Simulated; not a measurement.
## What pressure 75 GPa does to GeTe

Consider GeTe (space group R3m, No. 160; a = 4.1870 Å, c = 11.0604 Å (hexagonal axes); layered).

Perturbation: a hydrostatic pressure of 75 GPa.

Calculations: r2SCAN, no spin-orbit coupling. Γ-centred 10×10×10 mesh, Fermi–Dirac width 0.05 eV.

```json
[
 {"quantity": "volume per atom", "base": "27.99 Å³", "changed": "16.21 Å³", "shift": "-11.78 Å³"},
 {"quantity": "density", "base": "5.94 g/cm³", "changed": "10.26 g/cm³", "shift": "+4.32 g/cm³"},
 {"quantity": "space group", "base": "R3m (No. 160)", "changed": "Fm-3m (No. 225)", "shift": "–"},
 {"quantity": "shortest interatomic distance", "base": "2.815 Å", "changed": "2.531 Å", "shift": "-0.284 Å"},
 {"quantity": "enthalpy H = E + PV relative to the base's energy", "base": "–", "changed": "+9.15 eV/atom", "shift": "–"},
 {"quantity": "band gap (an upper bound: an edge found on the path is not a true extremum; the base alone)", "base": "0.64 eV", "changed": "zero", "shift": "–"}
]
```

Cost of the whole job for the changed cell (relaxation, final SCF and bands): very roughly 28 core-seconds.

The mesh was chosen for an insulator and is coarse for the gapless case. With Te present, leaving out spin-orbit coupling can change the band edges. Load acts through the strain it causes; cell and atoms are relaxed under it. Whether these cells are dynamically stable was not tested. Competing high-pressure phases were not computed. The final runs are not spin-polarised. Along this pressure series the structure jumps between pressure 7 GPa and pressure 15 GPa; cells beyond that are another form of it. No dispersion term is included, though the crystal is made of layers, chains or molecules, so its spacings can come out too wide.
